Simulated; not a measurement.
**K2NiO2 under a change: ↑↓ start, q = (0, 0, 1/2), 10 atoms**

Take K$_{2}$NiO$_{2}$ (space group I4/mmm, No. 139; a = 3.917 Å, c = 12.617 Å; ferromagnetic) as the base.

The change: the moments start antiparallel in the pattern ↑↓ in a 10-atom cell (cell doubled with q = (0, 0, 1/2) in the reciprocal basis of the base), and the cell is relaxed again.

Computed with PBEsol, without spin-orbit coupling. Γ-centred 7×7×6 mesh, Fermi–Dirac width 0.05 eV, for the changed cell.

| quantity | base | changed | shift |
|---|---|---|---|
| volume per atom | 19.35 Å³ | 19.35 Å³ | 0.00 Å³ |
| space group (of the atoms, moments ignored) | I4/mmm (No. 139) | I4/mmm (No. 139) | – |
| shortest interatomic distance | 3.180 bohr | 3.180 bohr | 0.000 bohr |
| energy relative to the base (σ→0) | 0 meV/atom | -2 meV/atom | -2 meV/atom |
| band gap | 0.70 eV | 1.04 eV | +0.34 eV |
| gap character (in this cell's own zone, which can be folded) | – | indirect, Γ → T | – |
| magnetic state | ferromagnetic | antiferromagnetic (moments cancel) | – |
| largest site moment | 1.17 μB | 1.18 μB | +0.01 μB |

The magnetic state is the one reached from the starting moments; the real material's order can differ, and small cells can't hold many antiferromagnetic ones. Stability against distortions was not tested. No Hubbard U is applied.
